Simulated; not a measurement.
Start of a relaxation of (BP)7/(BAs)8 zinc blende (111) superlattice on BAs:

```xyz
30
Lattice="3.4008 0.0000 0.0000 -1.7004 2.9452 0.0000 0.0000 0.0000 39.8644" Properties=species:S:1:pos:R:3 pbc="T T T"
B      0.0000     0.0000     0.0000
P      0.0000     0.0000     1.8912
B      0.0000     1.9635     2.5215
P      0.0000     1.9635     4.4127
B      1.7004     0.9817     5.0431
P      1.7004     0.9817     6.9342
B      0.0000     0.0000     7.5646
P      0.0000     0.0000     9.4558
B      0.0000     1.9635    10.0862
P      0.0000     1.9635    11.9773
B      1.7004     0.9817    12.6077
P      1.7004     0.9817    14.4989
B      0.0000     0.0000    15.1293
P      0.0000     0.0000    17.0204
B      0.0000     1.9635    17.6508
As     0.0000     1.9635    19.7333
B      1.7004     0.9817    20.4275
As     1.7004     0.9817    22.5100
B      0.0000     0.0000    23.2042
As     0.0000     0.0000    25.2867
B      0.0000     1.9635    25.9809
As     0.0000     1.9635    28.0634
B      1.7004     0.9817    28.7576
As     1.7004     0.9817    30.8401
B      0.0000     0.0000    31.5343
As     0.0000     0.0000    33.6168
B      0.0000     1.9635    34.3110
As     0.0000     1.9635    36.3935
B      1.7004     0.9817    37.0877
As     1.7004     0.9817    39.1702
```

The numbers are results of PBE (plane waves to 420 eV, PAW), not measurements. Spin–orbit coupling is left out. Its k-point mesh 9×9×1, Fermi–Dirac width 0.01 eV.

Held fixed: cell quantities a, b, angles; free forces relaxed under 0.02 eV/Å.

Task: What does it relax into, and how much energy is released?

Result: The energy falls by 0.305 eV, and the end has space group P3m1, which the start had and the run cannot lower.

```xyz
30
Lattice="3.4008 0.0000 0.0000 -1.7004 2.9452 0.0000 0.0000 0.0000 40.4148" Properties=species:S:1:pos:R:3 pbc="T T T"
B      0.0000     0.0000    -0.1500
P      0.0000     0.0000     1.8094
B      0.0000     1.9635     2.4389
P      0.0000     1.9635     4.4107
B      1.7004     0.9817     5.0394
P      1.7004     0.9817     7.0115
B      0.0000     0.0000     7.6402
P      0.0000     0.0000     9.6123
B      0.0000     1.9635    10.2411
P      0.0000     1.9635    12.2132
B      1.7004     0.9817    12.8419
P      1.7004     0.9817    14.8141
B      0.0000     0.0000    15.4428
P      0.0000     0.0000    17.4164
B      0.0000     1.9635    18.0332
As     0.0000     1.9635    20.1286
B      1.7004     0.9817    20.8218
As     1.7004     0.9817    22.9046
B      0.0000     0.0000    23.5984
As     0.0000     0.0000    25.6809
B      0.0000     1.9635    26.3747
As     0.0000     1.9635    28.4572
B      1.7004     0.9817    29.1510
As     1.7004     0.9817    31.2335
B      0.0000     0.0000    31.9273
As     0.0000     0.0000    34.0097
B      0.0000     1.9635    34.7037
As     0.0000     1.9635    36.7858
B      1.7004     0.9817    37.4799
As     1.7004     0.9817    39.5602
```
